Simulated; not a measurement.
## Response to strain in CdGeAs2

The reference is CdGeAs2 in the chalcopyrite structure (space group I-42d, No. 122; a = 5.874 Å, c = 11.226 Å).

Strains are applied to the cell and any free atomic positions relax.

The values are results of LDA, PAW, 420 eV (without spin-orbit coupling), not measurements.

Notes on the quantities. band gap: not resolved for the base, where the bands look crossed or inverted near Γ and the lowest empty level found, at Γ, is not a minimum of its band; energy relative to the base: free energy F; pressure: mean of the normal stresses, compression positive.

```csv
change,band gap,volume per atom,energy relative to the base,pressure
base,not resolved,24.21 Å³,0 meV/atom,0.00 GPa
isotropic strain −3.00 %,0.23 eV,22.09 Å³,…,…
isotropic strain −2.25 %,0.09 eV,22.61 Å³,+25 meV/atom,5.27 GPa
isotropic strain −1.50 %,zero,23.13 Å³,+11 meV/atom,3.3 GPa
```

Question: Some entries are withheld; estimate them.

Answer: 
- isotropic strain −3.00 %, energy relative to the base: +45 meV/atom
- isotropic strain −3.00 %, pressure: 7.44 GPa

No phonon test of stability was made. The final runs are not spin-polarised. Gaps under 0.05 eV, about the width of the smearing, are given as zero. The zero or small gap of CdGeAs2 can change with the level of theory.
